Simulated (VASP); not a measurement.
**HfN: shear stress against shear**

HfN (rock salt, Fm-3m, 11.107 Å³/atom and stress up to 0.10 GPa in the relaxed cell, cube axes along x, y and z) under an engineering shear γ in the xy plane. LDA in VASP (plane waves, PAW), 600 eV, 18×18×18 Γ-centred mesh, Methfessel-Paxton smearing 0.10 eV; ions are relaxed, or left where forces stay under 0.02 eV/Å, within the symmetry of each cell. Stress is positive for a compressed cell.

Here s stands for strain and y for shear stress.

```csv
strain (%),shear stress (GPa)
0.00,0.00
0.50,-0.62
1.00,-1.27
1.50,-1.95
3.00,?
```

Fit y of the 4 rows that show it with a straight line. Means: s 0.75000, y -0.960. About the means, the sum of products is -1.6250 and the sum of squares of s is 1.2500; the slope is their ratio. Least squares gives y = 0.015 - 1.3000·s. Residuals (row less fit): -0.015, 0.015, 0.015, -0.015; standard error 0.021 (degrees of freedom: 2). The slope gives the elastic constant C44 = about 130 GPa.

Predict the withheld y at s = 3.00 from the fit, and compare with the calculation.

y = 0.015 - 1.3000 × 3.0 = -3.885 GPa. The calculation gives -3.95 GPa, 0.065 GPa below the prediction (1.6 % of the range of y in the table). The row lies outside the fitted rows, so this is an extrapolation. From the scatter of the fitted rows alone, a prediction at this place has a standard error of 0.049 GPa, so the miss is 1.3 times that.

A polynomial of degree 3 through the 6 other runs of the series gives -3.97 there, so most of the miss is curvature that the fit leaves out. In a metal these values are sensitive to mesh and smearing; energies are taken to zero smearing, stresses follow the free energy. For HfN: the electron count is odd and the run is not spin-polarised, which forces a metal. Rows are the converged runs of the series near zero and its far end; series whose fitted rows scatter by over a few per cent of the range, as at a crossing or softening among them, aren't shown in this form, nor equations of state whose B0' disagrees with the runs' pressures. Most that stay on the fit to the last digits aren't either.
